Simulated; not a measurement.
NH3 on the 1x1 (111) surface of fcc Ag, one in a 2x2 cell, energies for each (29.8 Å²). Energies are against NH3(g), without zero-point or thermal terms; each row is named by its start.

These are PBE (plane waves to 420 eV, PAW) values and carry that method's errors.

Q: Which site binds most strongly?
(A) hollow Ag-Ag-Ag over Ag at depth 2.4 Å
(B) top Ag
(C) hollow Ag-Ag-Ag over Ag at depth 4.7 Å

A: B, top Ag. Adsorption energies: top Ag -0.19 eV; hollow Ag-Ag-Ag over Ag at depth 2.4 Å -0.03 eV; hollow Ag-Ag-Ag over Ag at depth 4.7 Å -0.03 eV.
